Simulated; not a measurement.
Take GaP in the zinc blende structure (space group F-43m, No. 216; a = 5.438 Å) as the base. Axes: x, y, z lie along the cube axes.

Calculations: PBEsol (plane waves to 420 eV, PAW, spin-orbit coupling left out).

A first run, uniaxial strain ε_xx = −0.48 %, gives secant values C11 ≈ 140 GPa and C12 ≈ 61 GPa from its stress. A second run applies uniaxial stress, 3 GPa tension along z.

Task: What does linear elasticity predict for Young's modulus in the second run, and what does the run give?

Result: Linear elasticity: (C11 − C12)(C11 + 2 C12)/(C11 + C12) = 100 GPa. The run gives 100 GPa; any difference comes from nonlinear terms at these strains and numerical noise.

Beyond what the load breaks, stability against distortions was not tested.

The program is a quantum-chemistry and plane-wave code.
